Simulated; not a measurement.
**A computed series for InSe: thickness series**

Take InSe in the beta-GaS type structure (space group P6_3/mmc, No. 194; layered, stacked along the Cartesian z axis) as the base.

```cif
data_In4Se4
_chemical_formula_sum 'In4 Se4'
_space_group_name_H-M_alt 'P 1'
_space_group_IT_number 1
_cell_length_a 4.03204
_cell_length_b 4.03204
_cell_length_c 16.76258
_cell_angle_alpha 90.000
_cell_angle_beta 90.000
_cell_angle_gamma 120.000
loop_
_space_group_symop_operation_xyz
  'x, y, z'
loop_
_atom_site_label
_atom_site_type_symbol
_atom_site_fract_x
_atom_site_fract_y
_atom_site_fract_z
_atom_site_occupancy
In1 In 0.33333 0.66667 0.66667 1
In2 In 0.66667 0.33333 0.16667 1
In3 In 0.66667 0.33333 0.33333 1
In4 In 0.33333 0.66667 0.83333 1
Se1 Se 0.33333 0.66667 0.08991 1
Se2 Se 0.66667 0.33333 0.58991 1
Se3 Se 0.66667 0.33333 0.91009 1
Se4 Se 0.33333 0.66667 0.41009 1
```

Free-standing slabs normal to the stacking axis with 15 Å of vacuum; in-plane cell relaxed. A layer here is one In and one Se atom per cell, half of a Se–In–In–Se sheet: 2 layers make one whole sheet, while 1 and 3 layers end on one face at a cut In–In bond and have an odd number of electrons per cell.

Level of theory: PBE-D3(BJ), PAW, cutoff 420 eV, scalar-relativistic without spin-orbit coupling, earlier PAW set.

Notes on the quantities. excess energy per area of both faces: slab less bulk energy over the cell's area: twice the mean surface energy of the two faces, which differ for odd numbers of layers; uncertain by up to 0.07 J/m².

```tsv
change	excess energy per area of both faces	in-plane lattice parameter a	shortest interatomic distance
base	–	4.032 Å	2.660 Å
1 layer	(withheld)	(withheld)	(withheld)
2 layers	0.30 J/m²	4.028 Å	2.662 Å
3 layers	1.5 J/m²	4.071 Å	2.673 Å
```

Estimate the withheld entries, minding which slabs cut In–In bonds.


- 1 layer, excess energy per area of both faces: 1.36 J/m²
- 1 layer, in-plane lattice parameter a: 4.199 Å
- 1 layer, shortest interatomic distance: 2.717 Å

Slab and bulk use different k-meshes, which limits the precision of the excess energy. Stability against distortions was not tested. The final runs are not spin-polarised.
